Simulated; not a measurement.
Here is the system:

```
CELL_PARAMETERS angstrom
     -0.06916     2.89045     2.89045
      2.89045    -0.06916     2.89045
      2.89045     2.89045    -0.06916
ATOMIC_POSITIONS crystal
  In 0.99778 0.99778 0.99778
  P  0.25222 0.25222 0.25222
```

The numbers are results of PBE with spin-orbit coupling, rigid bands (plane waves, PAW), not measurements. Condition of this run: uniaxial stress along [111] of 3 GPa (compression positive) (the target of the relaxation). Cell: cell and atoms relaxed with PBEsol, then loaded as said.

**Question.** Predict the electron conductivity mass (n e² τ/σ) at 300 K, by direction if it differs.

**Answer.** 0.069 mₑ.

**Question.** What conductivity effective mass do dilute holes have at 300 K, taken from the conductivity averaged over directions?

**Answer.** 0.29 mₑ. This average hides a strong anisotropy: under this stress the holes are much lighter along [111] than across it.

**Question.** And the band gap?

**Answer.** 0.58 eV at this level; semilocal functionals usually fall short of the measured gap.

Rigid bands, one relaxation time for all states, no polarons. Geometry: cell and atoms relaxed with PBEsol.
